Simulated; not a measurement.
We look at the energy of configuration A over configuration B. The value is E(A) − E(B).

Cell A: a slab of Si (diamond, Fd-3m) cut along (111), 74 atoms, hexagonal cell of 11.50 Å (114.5 Å²), symmetry Cm within 0.02 Å, 10.3 Å thick under 16 Å of vacuum, in-plane vectors held at the crystal's; planes from bottom to top: H9 | Si9 × 4 | Si9H | Si8 | Si | H8F2, its two faces unlike (dipole correction applied); added, foreign or displaced atoms, above the top plane and below the bottom plane and within the planes: SiF2 bound through Si to 2 Si at 2.36 Å; 17 times H bound to 1 Si at 1.50 Å; H bound to 1 Si at 1.51 Å; spin state with PBE: run without spin, k-point mesh 2×2×1.
```xyz
74
Lattice="11.5006 0.0000 0.0000 5.7503 9.9598 0.0000 0.0000 0.0000 26.5010" Properties=species:S:1:pos:R:3 pbc="T T T"
Si    -0.0166    -0.0023     9.5334
Si     1.9045     1.0924    10.3058
Si     1.9082     1.0716    12.6579
Si     3.8096     2.2218    13.4201
Si     3.7705     2.2441    15.7647
Si    -0.0929     0.1177    16.5011
Si     1.9561     3.2922     9.4864
Si     3.8354     4.4369    10.3061
Si     3.8550     4.4438    12.6584
Si     5.7731     5.5581    13.4851
Si     5.6485     5.5540    15.8546
Si     1.8346     3.3619    16.4814
Si     3.8228     6.6479     9.5331
Si     5.7342     7.7507    10.3185
Si     5.7261     7.7558    12.6673
Si     7.6529     8.8139    13.4851
Si     7.5935     8.9230    15.8540
Si     3.6803     6.6542    16.5022
Si     3.8092     0.0076     9.4889
Si     5.7223     1.1177    10.2577
Si     5.7189     1.1196    12.6065
Si     7.6351     2.2252    13.3910
Si     7.5962     2.2412    15.7377
Si     3.7918     0.0439    16.5593
Si     5.7271     3.3296     9.4889
Si     7.6384     4.4328    10.2564
Si     7.6559     4.4351    12.6029
Si     9.6573     5.4860    13.2209
Si     9.6287     5.5023    15.5255
Si     5.6869     3.3254    16.5589
Si     7.6374     6.6520     9.5109
Si     9.5600     7.7605    10.2562
Si     9.5662     7.7446    12.6026
Si    11.4698     8.8671    13.3911
Si    11.4364     8.8931    15.7381
Si     7.0912     6.9677    17.0739
Si     7.6388     0.0111     9.4868
Si     9.5546     1.1116    10.2574
Si     9.5505     1.1138    12.6025
Si    11.4809     2.2210    13.3438
Si    11.4167     2.2915    15.6795
Si     7.6055     0.0304    16.5124
Si     9.5488     3.3171     9.4677
Si    11.5126     4.4146    10.1222
Si    11.5548     4.3904    12.4541
Si    13.3963     5.5391    13.3446
Si    13.3035     5.5589    15.6803
Si     9.5017     3.3792    16.4645
Si    11.4810     6.6639     9.4673
Si    13.3939     7.7615    10.2571
Si    13.3900     7.7641    12.6021
Si    15.2975     8.8689    13.4136
Si    15.2749     8.8824    15.7594
Si    11.4039     6.6737    16.4647
H      0.0022    -0.0295     8.0297
H     -0.1208     0.2158    17.9975
H      2.0907     3.2153     7.9902
H      1.8048     3.3767    17.9841
H      3.8557     6.6444     8.0294
H      3.5819     6.6318    17.9988
H      3.7906     0.0286     7.9856
H      3.8529     0.0526    18.0600
H      5.7000     3.3355     7.9855
H      5.7099     3.2641    18.0595
H      7.6043     6.6708     8.0075
F      6.1330     7.5176    18.2789
H      7.6304     0.0166     7.9830
H      7.5977     0.0350    18.0152
H      9.4726     3.2861     7.9657
H      9.5519     3.4543    17.9621
H     11.4701     6.7441     7.9652
H     11.3641     6.5920    17.9622
F      8.2513     6.2926    17.9938
H      8.3231     6.2568    15.6036
```

Cell B: a slab of Si (diamond, Fd-3m) cut along (111), 74 atoms, hexagonal cell of 11.50 Å (114.5 Å²), symmetry Cm within 0.02 Å, 11.7 Å thick under 14 Å of vacuum, in-plane vectors held at the crystal's; planes from bottom to top: H9 | Si9 × 6 | H8F | H | F, its two faces unlike (dipole correction applied); added, foreign or displaced atoms, above the top plane and below the bottom plane: 17 times H bound to 1 Si at 1.50 Å; F bound to 1 Si at 1.67 Å; HF with no covalent bond to the solid, its H hydrogen-bonded to the F on Si and 3.05 Å from the nearest Si; spin state with PBE: run without spin, k-point mesh 2×2×1.
```yaml
crystal:
  lattice:
    - [11.50062, 0.00000, 0.00000]
    - [5.75031, 9.95983, 0.00000]
    - [0.00000, 0.00000, 26.10726]
  atoms:
    - { symbol: Si, position: [0.00120, 0.99953, 0.36162] }
    - { symbol: Si, position: [0.11237, 0.11054, 0.39093] }
    - { symbol: Si, position: [0.11220, 0.11076, 0.48079] }
    - { symbol: Si, position: [0.22355, 0.22167, 0.51082] }
    - { symbol: Si, position: [0.22331, 0.22164, 0.60063] }
    - { symbol: Si, position: [0.00073, 0.99961, 0.63023] }
    - { symbol: Si, position: [0.00124, 0.33272, 0.36158] }
    - { symbol: Si, position: [0.11237, 0.44390, 0.39078] }
    - { symbol: Si, position: [0.11224, 0.44379, 0.48064] }
    - { symbol: Si, position: [0.22355, 0.55507, 0.51044] }
    - { symbol: Si, position: [0.22241, 0.55398, 0.60037] }
    - { symbol: Si, position: [0.00131, 0.33288, 0.63013] }
    - { symbol: Si, position: [0.00113, 0.66625, 0.36164] }
    - { symbol: Si, position: [0.11233, 0.77730, 0.39090] }
    - { symbol: Si, position: [0.11204, 0.77749, 0.48076] }
    - { symbol: Si, position: [0.22363, 0.88819, 0.51064] }
    - { symbol: Si, position: [0.22274, 0.89017, 0.60063] }
    - { symbol: Si, position: [0.00055, 0.66640, 0.63010] }
    - { symbol: Si, position: [0.33457, 0.99949, 0.36163] }
    - { symbol: Si, position: [0.44575, 0.11048, 0.39096] }
    - { symbol: Si, position: [0.44577, 0.11044, 0.48082] }
    - { symbol: Si, position: [0.55689, 0.22149, 0.51091] }
    - { symbol: Si, position: [0.55693, 0.22147, 0.60074] }
    - { symbol: Si, position: [0.33477, 0.00001, 0.63050] }
    - { symbol: Si, position: [0.33469, 0.33267, 0.36161] }
    - { symbol: Si, position: [0.44576, 0.44386, 0.39087] }
    - { symbol: Si, position: [0.44595, 0.44356, 0.48073] }
    - { symbol: Si, position: [0.55672, 0.55511, 0.51057] }
    - { symbol: Si, position: [0.55864, 0.55428, 0.60054] }
    - { symbol: Si, position: [0.33486, 0.33211, 0.63010] }
    - { symbol: Si, position: [0.33461, 0.66617, 0.36169] }
    - { symbol: Si, position: [0.44575, 0.77729, 0.39093] }
    - { symbol: Si, position: [0.44589, 0.77743, 0.48078] }
    - { symbol: Si, position: [0.55684, 0.88840, 0.51113] }
    - { symbol: Si, position: [0.55677, 0.88829, 0.60104] }
    - { symbol: Si, position: [0.33443, 0.66586, 0.62750] }
    - { symbol: Si, position: [0.66792, 0.99945, 0.36162] }
    - { symbol: Si, position: [0.77901, 0.11056, 0.39093] }
    - { symbol: Si, position: [0.77904, 0.11058, 0.48080] }
    - { symbol: Si, position: [0.89008, 0.22162, 0.51098] }
    - { symbol: Si, position: [0.89020, 0.22174, 0.60085] }
    - { symbol: Si, position: [0.66788, 0.99945, 0.63026] }
    - { symbol: Si, position: [0.66799, 0.33273, 0.36160] }
    - { symbol: Si, position: [0.77904, 0.44388, 0.39089] }
    - { symbol: Si, position: [0.77929, 0.44370, 0.48075] }
    - { symbol: Si, position: [0.89013, 0.55507, 0.51081] }
    - { symbol: Si, position: [0.89007, 0.55488, 0.60063] }
    - { symbol: Si, position: [0.66804, 0.33233, 0.63021] }
    - { symbol: Si, position: [0.66795, 0.66612, 0.36163] }
    - { symbol: Si, position: [0.77893, 0.77730, 0.39097] }
    - { symbol: Si, position: [0.77889, 0.77731, 0.48083] }
    - { symbol: Si, position: [0.88994, 0.88844, 0.51092] }
    - { symbol: Si, position: [0.88991, 0.88847, 0.60075] }
    - { symbol: Si, position: [0.66843, 0.66629, 0.63048] }
    - { symbol: H, position: [0.00127, 0.99947, 0.30401] }
    - { symbol: H, position: [0.00121, 0.99954, 0.68777] }
    - { symbol: H, position: [0.00128, 0.33254, 0.30397] }
    - { symbol: H, position: [0.00143, 0.33302, 0.68767] }
    - { symbol: H, position: [0.00098, 0.66656, 0.30403] }
    - { symbol: H, position: [0.00130, 0.66560, 0.68764] }
    - { symbol: H, position: [0.33452, 0.99949, 0.30403] }
    - { symbol: H, position: [0.33331, 0.00097, 0.68793] }
    - { symbol: H, position: [0.33494, 0.33251, 0.30400] }
    - { symbol: H, position: [0.33409, 0.33284, 0.68764] }
    - { symbol: H, position: [0.33460, 0.66627, 0.30408] }
    - { symbol: F, position: [0.33374, 0.66476, 0.69140] }
    - { symbol: H, position: [0.66793, 0.99945, 0.30402] }
    - { symbol: H, position: [0.66818, 0.99977, 0.68780] }
    - { symbol: H, position: [0.66796, 0.33272, 0.30399] }
    - { symbol: H, position: [0.66788, 0.33296, 0.68776] }
    - { symbol: H, position: [0.66789, 0.66619, 0.30403] }
    - { symbol: H, position: [0.66932, 0.66476, 0.68791] }
    - { symbol: F, position: [0.44215, 0.77337, 0.75085] }
    - { symbol: H, position: [0.40117, 0.73220, 0.73275] }
```

Plane-wave PAW calculations with the program, its default PAW set, cutoff 420 eV, 500 eV for r2SCAN. The structures are at rest with PBE+D3(BJ), within the held lattices; other levels are single points on them. Neutral cells; Fermi-Dirac smearing of at most 0.05 eV in the solids, energies taken to zero width. The lattices are those relaxed with PBE+D3(BJ), so at other levels the solids can be strained, which adds to the spread. A dispersion term (D3(BJ), or D4 for r2SCAN) was computed beside these levels and is taken off wherever the name lacks it. Static lattices, no vibrational contributions. No structure search was made; lower ones may exist. Values are for these cell sizes. Cell A has symmetry Cm within 0.02 Å and got no random move, so less symmetric positions, which may lie lower, weren't tried. Cell B has symmetry Cm within 0.02 Å and got no random move, so less symmetric positions, which may lie lower, weren't tried.

Task: What is the computed value (r2SCAN+D4)?

Result: -0.39 eV for A less B, so A lies lower.

Task: What do the other levels give, and how wide is the spread?

Result: 
```json
[
 {"Functional": "PBE", "value (eV)": "-0.16", "less r2SCAN+D4": "0.23"},
 {"Functional": "PBE+D3(BJ)", "value (eV)": "-0.21", "less r2SCAN+D4": "0.18"},
 {"Functional": "r2SCAN", "value (eV)": "-0.37", "less r2SCAN+D4": "0.02"},
 {"Functional": "HSE06", "value (eV)": "-0.17", "less r2SCAN+D4": "0.22"}
]
```

The levels shown span 0.23 eV, from r2SCAN+D4 (-0.39) to PBE (-0.16).
